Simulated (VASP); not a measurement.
BaF2: stress against strain

BaF2 (fluorite, Fm-3m, 19.634 Å³/atom and stress up to 0.01 GPa in the relaxed cell, cube axes along x, y and z) under an equal strain ε along x and y, with z held. PBEsol in VASP (plane waves, PAW), 600 eV, 8×8×8 Γ-centred mesh, Gaussian smearing 0.05 eV; ions are relaxed, or left where forces stay under 0.02 eV/Å, within the symmetry of each cell. Stress is positive for a compressed cell.

Here s stands for strain and y for stress xx.

| strain (%) | stress xx (GPa) |
|---|---|
| -3.00 | ? |
| -1.50 | 2.24 |
| -1.00 | 1.46 |
| -0.50 | 0.71 |
| 0.00 | 0.00 |
| 0.50 | -0.68 |
| 1.00 | -1.34 |
| 1.50 | -1.97 |

**Question.** Using a straight line, estimate the missing y at s = -3.00 from the other rows, showing the fit.

**Answer.** Means: s 0, y 0.060. About the means, the sum of products is -9.8100 and the sum of squares of s is 7.0000; the slope is their ratio. Least squares gives y = 0.060 - 1.4014·s. Residuals (row less fit): 0.078, -0.001, -0.051, -0.060, -0.039, 0.001, 0.072; standard error 0.062 (degrees of freedom: 5). The slope gives the elastic constants C11 + C12 = 140 ± 2 GPa (± standard error of the fit, which holds the terms cut off). At the withheld row, y = 0.060 - 1.4014 × (-3.0) = 4.264 GPa. The calculation gives 4.81 GPa, 0.546 GPa above the prediction (8.1 % of the range of y in the table). The row lies outside the fitted rows, so this is an extrapolation. From the scatter of the fitted rows alone, a prediction at this place has a standard error of 0.096 GPa, so the miss is 5.7 times that.

A polynomial of degree 2 through the 12 other runs of the series gives 4.78 there, so most of the miss is curvature that the fit leaves out. Rows are the converged runs of the series near zero and its far end, less any whose ions stayed unrelaxed beside relaxed ones; series whose fitted rows scatter by over a few per cent of the range, as at a crossing or softening among them, aren't shown in this form. Most that stay on the fit to the last digits aren't either.
